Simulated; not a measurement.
What biaxial strain −0.83 %, plane normal [111], relaxed out of plane does to Cs

Base system: Cs in the bcc (W type) structure (space group Im-3m, No. 229; a = 6.161 Å; relaxed with 0.1 eV smearing). Axes: x, y, z lie along the cube axes.

Modification: biaxial strain −0.83 %, plane normal [111], relaxed out of plane (Cartesian); in-plane vectors clamped, the third vector and the atoms free.

Method: PBE (plane waves to 420 eV, PAW, without spin-orbit coupling). k-mesh 15×15×15 (Γ-centred); smearing 0.1 eV (Fermi–Dirac).

```csv
quantity,base,changed,shift
volume per atom,116.94 Å³,115.49 Å³,-1.456 Å³
space group,Im-3m (No. 229),R-3m (No. 166),–
energy relative to the base (free energy F),0 meV/atom,+0.2 meV/atom,+0.2 meV/atom
"pressure (mean of the normal stresses, compression positive)",0.0 GPa,0.0 GPa,0.0 GPa
band gap,zero,zero,–
out-of-plane strain,–,+0.41 %,–
ratio −ε⊥/ε∥,–,0.50,–
mean in-plane stress (compression positive),–,0.0 GPa,–
```

Final structure (turned so that z lies along the plane normal):

```yaml
crystal:
  lattice:
    - [8.64098, 0.00000, 0.00000]
    - [4.32049, 7.48331, 0.00000]
    - [4.32049, -2.49444, 1.78598]
  atoms:
    - { symbol: Cs, position: [0.00000, 0.00000, 0.00000] }
```

Whether these cells are dynamically stable was not tested. All final runs are without spin polarisation.

The program is a first-principles code.
